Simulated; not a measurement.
Zinc blende HgTe held on (001) MgTe, also taken as zinc blende (not the usual structure of bulk MgTe), takes an in-plane strain of -2.12 % and relaxes by +2.77 % along the normal; a/√2 of the free crystal is 4.705 Å.

These are PBE (plane waves to 420 eV, PAW) values and carry that method's errors. No spin–orbit coupling. Its k-point mesh 7×7×5, Fermi–Dirac width 0.01 eV.

**Question.** Find the Poisson ratio that this response implies and the critical thickness by Matthews and Blakeslee for 60° dislocations in a single layer, h = b (1 − ν/4) [ln(h/b) + 1] / [4π f (1 + ν)].

**Answer.** ε⊥/ε∥ = −2ν/(1 − ν) gives ν = 0.40 (an average over this finite strain, with about 0.1 % of mesh error in the strains). With b = a/√2 = 4.70 Å and f = 0.0212, iteration ends at h ≈ 34 Å. The formula is an equilibrium bound; grown layers often stay strained beyond it.
